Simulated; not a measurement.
Model: cubic HfO2(111), 2x2 cell, 3 O-Hf-O trilayers, lowest trilayer fixed; cell 7.2 x 7.2 Å at 60°; about 8 Å thick over the host's atoms, 12 atoms held. The numbers are results of PBE-D3(BJ) (plane waves to 420 eV, PAW), not measurements. k mesh 2 x 2 x 1. The slab states were run without spin polarisation. No spin-orbit coupling. Results hold for this slab, coverage and mesh. All energies are electronic energies at 0 K, without vibrations. Each state was relaxed from one prepared geometry.

One CH4 a cell is brought to cubic HfO2(111). Relaxed result near the molecule:

```csv
atom,x (Å),y (Å),z (Å)
O(1),5.235,0.906,8.630
O(2),3.410,4.072,8.624
O(3),7.249,4.189,8.443
C(a0),5.521,3.198,11.316
H(a1),6.431,3.735,11.023
H(a2),5.531,2.190,10.884
H(a3),4.637,3.738,10.956
H(a4),5.478,3.122,12.408
```

**Question.** What is the adsorption energy against the free CH4 and the slab before, and how much of it is dispersion?

**Answer.** -0.20 eV (negative: bound); the D3 term gives -0.18 eV of it. Its closest contacts to the rest of the cell: H(a2)...O(1) 2.61 Å, H(a3)...O(2) 2.66 Å, H(a1)...O(3) 2.74 Å.

The cubic phase is not the stable one at low temperature (that is monoclinic); the slab is cut from it and its cell is held, but its atoms have left the ideal cubic sites: the oxygen layers are buckled, also in the bottom trilayer, which is held in that buckled form.
